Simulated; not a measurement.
Cell and atoms of amorphous IGZO (In12Ga6Zn9O35): The frame is taken from the quench, at a set temperature of 300 K (mean kinetic temperature of the stretch 357 K), run with the CHGNet potential and a short-range wall. O atoms were pushed apart under 1.9 Å during the dynamics, to hinder bonds among them. The volume is set by the preparation, not predicted. It is a model cell: composition and starting density were chosen by hand, and all elements were melted together. Formal charges leave 2 electrons over. The stretch lasted under a few ps.

```
CELL_PARAMETERS angstrom
      9.26548     0.00000     0.00000
      0.00000     9.26548     0.00000
      0.00000     0.00000     9.26548
ATOMIC_POSITIONS crystal
  In 0.67090 0.00900 0.68778
  In 0.83432 0.30414 0.86269
  In 0.95086 0.37579 0.23645
  In 0.00108 0.03791 0.01704
  In 0.16436 0.43846 0.54831
  In 0.04756 0.62727 0.93445
  In 0.89717 0.68549 0.55539
  In 0.33911 0.99996 0.92655
  In 0.18931 0.80448 0.29205
  In 0.48246 0.35533 0.70793
  In 0.31075 0.71597 0.70071
  In 0.04835 0.99407 0.62889
  Ga 0.84146 0.75626 0.24701
  Ga 0.67702 0.64839 0.83562
  Ga 0.82025 0.08293 0.34716
  Ga 0.52211 0.21707 0.03959
  Ga 0.28796 0.43468 0.20538
  Ga 0.53314 0.96066 0.27513
  Zn 0.72460 0.88646 0.00427
  Zn 0.36091 0.05795 0.56454
  Zn 0.75556 0.39367 0.51428
  Zn 0.39621 0.67515 0.06482
  Zn 0.49053 0.64267 0.41629
  Zn 0.20302 0.13691 0.27089
  Zn 0.50861 0.28521 0.38109
  Zn 0.17630 0.30308 0.86653
  Zn 0.66261 0.50541 0.16154
  O  0.21196 0.98402 0.11812
  O  0.14701 0.48436 0.76956
  O  0.87317 0.56910 0.16266
  O  0.37692 0.24705 0.89435
  O  0.99013 0.78414 0.37434
  O  0.20099 0.99776 0.43557
  O  0.54675 0.06853 0.44306
  O  0.54431 0.44253 0.49888
  O  0.84749 0.54420 0.83078
  O  0.70770 0.67944 0.39947
  O  0.06930 0.78460 0.67927
  O  0.01217 0.30298 0.00704
  O  0.75674 0.27460 0.32574
  O  0.44414 0.95416 0.73014
  O  0.46532 0.52531 0.21023
  O  0.38863 0.25086 0.20581
  O  0.41533 0.80279 0.28410
  O  0.74472 0.78909 0.70255
  O  0.48691 0.58391 0.77037
  O  0.31052 0.26560 0.59452
  O  0.68137 0.25264 0.68082
  O  0.12888 0.08260 0.82804
  O  0.19483 0.59901 0.12275
  O  0.85305 0.06719 0.54490
  O  0.81810 0.05212 0.88335
  O  0.94497 0.81640 0.05360
  O  0.61152 0.69856 0.01485
  O  0.28871 0.62944 0.49118
  O  0.97668 0.13322 0.23562
  O  0.52836 0.01972 0.06528
  O  0.73439 0.93412 0.22460
  O  0.95422 0.47891 0.49684
  O  0.27499 0.75979 0.90945
  O  0.15848 0.35503 0.32168
  O  0.67488 0.33896 0.01680
```

Method: PBE, scalar-relativistic without spin-orbit coupling (plane waves to 420 eV, PAW). Sampling: the zone centre alone; Fermi-Dirac width 0.02 eV; no spin polarisation.

Q: What static pressure (without the ions' kinetic part) does the frame have on this sampling and cutoff?

A: 3.20 GPa

Q: List the forces that the calculation returns.

A: 
```
atom     Fx     Fy     Fz
----  -----  -----  -----
In1    0.80   0.00  -0.44
In2   -0.44   0.24  -0.28
In3   -0.42  -0.68  -0.36
In4    0.80   0.06   0.89
In5    0.87  -0.39  -0.30
In6   -0.25   0.86   0.26
In7   -1.09   0.68   1.12
In8   -1.44  -1.12  -0.23
In9    0.66   0.15  -0.30
In10  -0.32   1.52   0.52
In11  -0.08  -0.12  -0.46
In12   0.28   0.78  -0.42
Ga13  -0.22  -1.38  -0.30
Ga14  -0.99  -0.35  -1.38
Ga15   0.26   0.28   0.22
Ga16  -0.41   1.42   0.68
Ga17   1.01   1.01  -1.01
Ga18  -0.09  -0.57  -0.68
Zn19  -0.03   0.45  -0.20
Zn20  -0.25   0.17  -0.44
Zn21  -0.04  -0.31  -0.14
Zn22   0.57   0.58  -0.56
Zn23   1.04  -0.56  -0.29
Zn24  -0.45  -0.22   0.29
Zn25   0.29  -0.91  -0.42
Zn26  -0.27  -0.41  -0.01
Zn27   0.83   0.40  -0.64
O28   -0.19  -0.04   0.25
O29    0.35   0.33   0.51
O30   -0.94  -0.46  -0.28
O31    1.30  -0.31   0.59
O32   -0.18   0.53  -0.03
O33    0.11   0.20   1.00
O34   -0.10   0.34  -0.30
O35    0.59   0.26   0.25
O36    0.22  -0.84  -0.24
O37    0.42   0.20  -0.36
O38    0.30  -1.13   0.47
O39    0.11   0.12  -0.15
O40   -0.99   0.83   0.36
O41    0.25  -0.23  -0.69
O42   -0.01   0.18   0.20
O43    0.67  -0.48  -0.41
O44    0.40   0.27  -0.47
O45   -0.43   0.32   0.24
O46    1.01  -1.00  -0.01
O47   -0.45  -0.23  -0.33
O48    0.68   0.11   0.95
O49    0.37   0.23  -0.56
O50   -0.24  -0.55   0.57
O51    0.25  -0.65  -0.08
O52   -1.24   0.25  -0.30
O53   -0.62  -0.15  -0.12
O54    0.46   0.94   0.68
O55   -0.42   0.17  -0.02
O56    0.72  -0.45  -0.34
O57    0.12  -0.24   0.13
O58   -0.06   0.54   1.03
O59   -1.37  -1.03  -0.24
O60   -0.21   0.98   0.88
O61   -0.58  -0.57   1.21
O62   -0.90  -0.01   0.47
```
(forces in eV/Å)
